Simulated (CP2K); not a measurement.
# A series of runs on MoW₃Se₄S₄ (P3m1, 12 atoms in the cell)

```yaml
crystal:
  lattice:
    - [3.25709, 0.00000, 0.00000]
    - [-1.62854, 2.82072, 0.00000]
    - [0.00000, 0.00000, 36.94140]
  atoms:
    - { symbol: Mo, position: [0.00000, 0.00000, 0.09391] }
    - { symbol: W, position: [0.00000, 0.00000, 0.46972] }
    - { symbol: W, position: [0.33333, 0.66667, 0.28176] }
    - { symbol: W, position: [0.33333, 0.66667, 0.65757] }
    - { symbol: Se, position: [0.00000, 0.00000, 0.32797] }
    - { symbol: Se, position: [0.33333, 0.66667, 0.42347] }
    - { symbol: Se, position: [0.33333, 0.66667, 0.51591] }
    - { symbol: Se, position: [0.00000, 0.00000, 0.23551] }
    - { symbol: S, position: [0.00000, 0.00000, 0.69952] }
    - { symbol: S, position: [0.33333, 0.66667, 0.05216] }
    - { symbol: S, position: [0.33333, 0.66667, 0.13566] }
    - { symbol: S, position: [0.00000, 0.00000, 0.61559] }
```

Base run A: CP2K with LDA (Pade form), GPW, DZVP-MOLOPT-SR-GTH basis, GTH-PADE potentials (GTH_POTENTIALS), self-consistent single point.

Its settings: CUTOFF = 500 Ry; REL_CUTOFF = 40 Ry; KPOINTS/SCHEME = MONKHORST-PACK 5 5 1; XC_FUNCTIONAL = PADE; Mo/BASIS_SET = DZVP-MOLOPT-SR-GTH; Mo/POTENTIAL = GTH-PADE-q14; W/BASIS_SET = DZVP-MOLOPT-SR-GTH; W/POTENTIAL = GTH-PADE-q14; Se/BASIS_SET = DZVP-MOLOPT-SR-GTH; Se/POTENTIAL = GTH-PADE-q6; S/BASIS_SET = DZVP-MOLOPT-SR-GTH; S/POTENTIAL = GTH-PADE-q6; METHOD = GPW; EPS_DEFAULT = 1e-11; NGRIDS = 5; SCF_GUESS = ATOMIC; EPS_SCF = 1e-07; MAX_SCF = 100; ADDED_MOS = 17; MIXING/METHOD = BROYDEN_MIXING.

The starting cell comes from a database of computed structures (which also holds hypothetical and non-ambient phases and stackings), without a prior relaxation at this level. Spin-orbit coupling is off. Values carry the incompleteness of an atom-centred basis. The cell holds a slab of four layers with a wide vacuum gap along c. Scaling the lattice keeps the fractional positions, so it stretches or squeezes the layers, their spacing and the vacuum alike. The pressure is an average over the whole cell, vacuum included, with unrelaxed atoms, and isn't that of a bulk crystal. Another mesh or the band path of this cell gives a smaller gap, so this value is not converged in the mesh.

ΔF is the free energy per atom less that of run A. 

Run A gave: pressure (GPa) -6.71; largest force (eV/Å) 0.771; gap on the mesh (eV) 0.835.

Runs:
- B: lattice scaled by 0.97
- C: lattice scaled by 0.97; CUTOFF: 500 Ry → 300 Ry
- D: lattice scaled by 0.985
- E: lattice scaled by 0.985; CUTOFF: 500 Ry → 300 Ry
- F: lattice scaled by 1.015
- G: lattice scaled by 1.015; CUTOFF: 500 Ry → 300 Ry
- H: lattice scaled by 1.03
- I: lattice scaled by 1.03; CUTOFF: 500 Ry → 300 Ry
- J: CUTOFF: 500 Ry → 300 Ry

Question: What does run F change against A?

Answer: The free energy rises by 66.9 meV/atom, the pressure goes from -6.71 to -9.75 GPa, the largest force goes from 0.771 to 1.398 eV/Å and the gap on the mesh goes from 0.835 to 0.743 eV.

Question: What does run G change against A?

Answer: The free energy rises by 66.9 meV/atom, the pressure goes from -6.71 to -9.75 GPa, the largest force goes from 0.771 to 1.398 eV/Å and the gap on the mesh goes from 0.835 to 0.743 eV.

| run | ΔF (meV/atom) | pressure (GPa) | largest force (eV/Å) | gap on the mesh (eV) |
|---|---|---|---|---|
| A | 0.00 | -6.71 | 0.771 | 0.835 |
| B | -42.1 | 2.03 | 1.222 | 1.027 |
| C | -42.3 | 2.03 | 1.223 | 1.028 |
| D | -38.2 | -2.87 | 0.351 | 0.929 |
| E | -38.2 | -2.87 | 0.351 | 0.929 |
| F | 66.9 | -9.75 | 1.398 | 0.743 |
| G | 66.9 | -9.75 | 1.398 | 0.743 |
| H | 158.3 | -12.16 | 1.934 | 0.656 |
| I | 158.3 | -12.16 | 1.934 | 0.656 |
| J | 0.00 | -6.71 | 0.771 | 0.834 |
